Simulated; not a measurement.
## By hand: energy of one form of Si over another

This concerns the energy of one form of Si over another. The value is E(A) − E(B), in meV per atom.

A: Si (R-3), 8 atoms in the cell; this is a cell whose start was taken from, or built on, an entry of a structure database, and that this text hasn't matched to a measured one.
```xyz
8
Lattice="0.0000 0.0000 5.6627 -4.7217 -2.7261 -1.8876 4.7217 -2.7261 -1.8876" Properties=species:S:1:pos:R:3 pbc="T T T"
Si     1.4254    -3.5591     0.4895
Si    -1.4254    -1.8930     1.3981
Si     2.3696    -2.4382     2.3771
Si    -2.3696    -3.0140    -0.4895
Si     0.9267    -2.1809    -1.3981
Si    -0.9267    -3.2712     3.2857
Si     0.0000     0.0000     4.0430
Si     0.0000     0.0000     1.6197
```

B: Si (diamond, Fd-3m), 2 atoms in the cell. Conventional cell: a = 5.4697 Å, b = 5.4697 Å, c = 5.4697 Å, α = 90.00°, β = 90.00°, γ = 90.00°.

Method: PAW, neutral cells at 0 K with nuclei at rest, on structures from PBE. The program runs with its PAW set soft_1. Other levels take these structures. The lattices are those relaxed with PBE, so at other levels the solids can be strained, which adds to the spread. A dispersion term (D3(BJ), or D4 for r2SCAN) was computed beside these levels and is taken off wherever the name lacks it. No phonons were computed, so the higher form may be unstable once its symmetry is let go.

Total energies of the cells in eV, at zero smearing width. They compare only within one column; the weights balance every element.

| cell | atoms | weight | PBE | LDA |
|---|---|---|---|---|
| A: Si (R-3) | 8 | +1 | -5085.21742 | -4868.17656 |
| B: Si (diamond) | 2 | −4 | -1271.62301 | -1217.28378 |

PBE: (-5085.21742) − 4 × (-1271.62301) = 1.275 eV; dividing by 8 atoms gives 159 meV/atom.

LDA: (-4868.17656) − 4 × (-1217.28378) = 0.959 eV; dividing by 8 atoms gives 120 meV/atom.

What follows from the PBE value: Against the thermal energy at 300 K, k_BT = 25.9 meV, the difference of 159.3 meV per atom is 6.2 k_BT. To turn the order at 1000 K, where k_BT = 86.2 meV, the higher one would need 1.8 k_B per atom more entropy.
